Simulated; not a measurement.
**What P vacancy, symmetric start does to ZnSiP2**

Start from a 16-atom supercell of ZnSiP$_{2}$ in the chalcopyrite structure (space group I-42d, No. 122; a = 5.3775 Å, c = 10.4661 Å) at its relaxed geometry.

It is then changed as follows: a neutral P vacancy, symmetric start, atoms relaxed at fixed cell.

Level of theory: r2SCAN, no SOC. k-mesh 3×4×4 (Γ-centred); smearing 0.01 eV (Fermi–Dirac).

```tsv
quantity	base	changed	shift
pressure	0.0 GPa	-0.9 GPa	-0.9 GPa
energy gained by relaxation	–	0.29 eV	–
mean distance from the defect site to its nearest host atoms (the two Si; the two Zn neighbours move outwards)	2.26 Å	2.05 Å	-0.21 Å
```

Final structure:

```
Zn4Si4P7
1.0
   -5.37751     5.37751     0.00000
    2.68876     2.68876     5.23303
    2.68876     2.68876    -5.23303
Zn Si P
4 4 7
Direct
  0.25352   0.50560   0.01481
  0.71685   0.98608   0.51680
  0.00371   0.97861   0.94640
  0.50699   0.51142   0.49925
  0.75439   0.51105   0.00561
  0.22741   0.01391   0.49527
  0.01160   0.46582   0.48731
  0.50025   0.00114   0.00693
  0.51073   0.63586   0.88571
  0.99763   0.60552   0.86000
  0.48444   0.12625   0.37227
  0.77345   0.62018   0.36973
  0.26372   0.12314   0.86748
  0.24338   0.64007   0.39418
  0.74353   0.14195   0.89486
```

Cost of the whole job for the changed cell (relaxation, final SCF and bands): around 17 core-minutes (rough).

The host is a non-magnetic semiconductor; the vacancy cell's magnetic state is the one reached from its starting moments. In so small a cell the defect repeats every few ångströms: this is an ordered compound, not a dilute defect. The mesh was chosen for an insulator and is coarse for the gapless case. The atoms around the vacancy started on their perfect-crystal sites; the defect cell has no symmetry (P1) even then, so none held them in place. The defect cell is spin-polarised and ends with 0.7 μB, a fractional moment that hangs on the mesh and smearing.
